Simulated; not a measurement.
Consider a 40-atom cell of (Ga,Al)2O3 started in the kappa-alumina structure, site fractions Ga 0.125, Al 0.875, short-range order -0.03 in the first shell of the mixed sites (0 is random, a negative value favours unlike neighbours), space group P1 at the end. Its start:

```
CELL_PARAMETERS angstrom
      4.91218     0.00091    -0.00102
      0.00156     8.43486     0.00129
     -0.00189     0.00139     9.06125
ATOMIC_POSITIONS crystal
  Ga 0.68039 0.15071 0.20667
  Al 0.31813 0.84722 0.70486
  Al 0.82176 0.64994 0.70407
  Al 0.17947 0.35028 0.20981
  Ga 0.68267 0.83989 0.01148
  Al 0.31606 0.15941 0.51964
  Al 0.82044 0.34067 0.51717
  Al 0.18181 0.65683 0.01712
  Al 0.17643 0.03615 0.00202
  Al 0.82288 0.96695 0.50577
  Al 0.33084 0.53052 0.50605
  Al 0.67025 0.47268 0.00714
  Al 0.68502 0.16087 0.79204
  Al 0.30601 0.84632 0.29780
  Al 0.81649 0.65522 0.29196
  Al 0.18427 0.34749 0.79583
  O  0.97921 0.50974 0.14159
  O  0.02570 0.48812 0.64066
  O  0.52115 0.01039 0.64246
  O  0.46073 0.98493 0.14182
  O  0.32560 0.83993 0.90344
  O  0.65823 0.16033 0.41313
  O  0.16033 0.33775 0.40777
  O  0.84850 0.65630 0.90185
  O  0.02382 0.81422 0.14204
  O  0.98210 0.17906 0.63738
  O  0.48358 0.32252 0.63632
  O  0.52263 0.66539 0.13108
  O  0.48055 0.66949 0.64661
  O  0.51707 0.33732 0.14697
  O  0.03374 0.17013 0.14585
  O  0.97767 0.82954 0.64524
  O  0.34655 0.17065 0.87881
  O  0.65349 0.83217 0.37672
  O  0.15812 0.66634 0.38086
  O  0.84270 0.33474 0.88043
  O  0.66219 0.50300 0.41449
  O  0.34190 0.49877 0.91125
  O  0.84630 0.01010 0.91174
  O  0.15523 0.99793 0.41646
```

Computed with PBE (plane waves to 420 eV, PAW). No spin–orbit coupling; PBE gaps are too small against experiment. Its k-point mesh 5×3×3, Fermi–Dirac width 0.01 eV.

Question: Predict the alloy's volume, bond lengths and gap.

Answer: 
```
Quantity                                                                              Result
----------------------------------------------  --------------------------------------------
volume per atom                                                                      9.41 Å³
Al–O bonds                                      1.916 Å on average, from 1.752 to 2.245 (75)
Ga–O bonds                                      1.939 Å on average, from 1.827 to 2.047 (10)
PBE gap over the mesh and listed points off it                                       4.20 eV
```
